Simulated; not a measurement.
Base system: TlBiS2 (space group R-3m, No. 166; a = 4.157 Å, c = 22.334 Å (hexagonal axes)). Axes: x lies along a and z along c of the hexagonal cell.

Computed with PBE, spin-orbit coupling left out.

Base values:

The hole mass is 0.25 mₑ along c, 0.23 mₑ across (at Γ) and the electron mass comes out as 0.21 mₑ along c, 0.15 mₑ across (at Γ).

Perturbation: the cell is compressed by 1.20 % along z with no lateral relaxation; the atoms relax in the strained cell.

Problem. How does this affect the stress, energy relative to the base, hole mass and electron mass?

Solution. The stress (xx, yy, zz, yz, xz, xy; compression positive) is (0.35, 0.35, 0.71, 0.00, 0.00, 0.00) GPa; the energy rises by 0.7 meV/atom; the hole mass changes from 0.25 mₑ along c, 0.23 mₑ across (at Γ) to 0.22 mₑ along z, 0.20 mₑ across (at Γ); the electron mass goes from 0.21 mₑ along c, 0.15 mₑ across (at Γ) to 0.18 mₑ along z, 0.15 mₑ across (at Γ).

With Bi and Tl present, leaving out spin-orbit coupling can change the band edges. The levels and masses belong to the bands next to the band gap. Effective masses come from finite differences of ±0.01 Å⁻¹. Stability against distortions was not tested.
